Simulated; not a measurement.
Take CdSe in the zinc blende structure (space group F-43m, No. 216; a = 6.196 Å) as the base. Axes: x, y, z lie along the cube axes.

(Cell as relaxed with PBE.)

Levels (PAW, earlier PAW set): PBE (420 eV, no SOC); r2SCAN (500 eV, spin-orbit coupling left out).

Each level relaxes its own structure.

```csv
base,PBE,r2SCAN
volume per atom,29.74 Å³,28.84 Å³
lattice parameter a,6.196 Å,6.133 Å
band gap,0.49 eV,1.03 eV
```

It is then changed as follows: strain tensor (xx, yy, zz, yz, xz, xy) = (+1.33, −3.29, +1.06, +0.62, +0.03, +0.10) %, atoms relaxed at fixed cell.

```csv
quantity,PBE,r2SCAN
shift of the gap caused by the change,-0.07 eV,?
"stress (xx, yy, zz, yz, xz, xy; compression positive)","(0.13, 0.87, 0.19, -0.26, -0.01, -0.04) GPa",?
electron mass (principal values),"0.047, 0.056, 0.056 mₑ (at Γ)",?
"valence-band top at Γ (three highest levels, from the VBM)","0.00, -0.13, -0.14 eV",?
```

**Question.** Given the PBE results, estimate those of r2SCAN.

**Answer.** 
- shift of the gap caused by the change, r2SCAN: -0.08 eV
- stress (xx, yy, zz, yz, xz, xy; compression positive), r2SCAN: (0.21, 0.91, 0.27, -0.28, -0.01, -0.04) GPa
- electron mass (principal values), r2SCAN: 0.090, 0.095, 0.095 mₑ (at Γ)
- valence-band top at Γ (three highest levels, from the VBM), r2SCAN: 0.00, -0.14, -0.14 eV

The two nearly agree on the shift of the gap and the splitting of the valence-band top, but r2SCAN gives much heavier electrons. Neither level is exact; r2SCAN is the comparison here, not a measurement.

Effective masses come from finite differences of ±0.01 Å⁻¹. Whether these cells are dynamically stable was not tested.
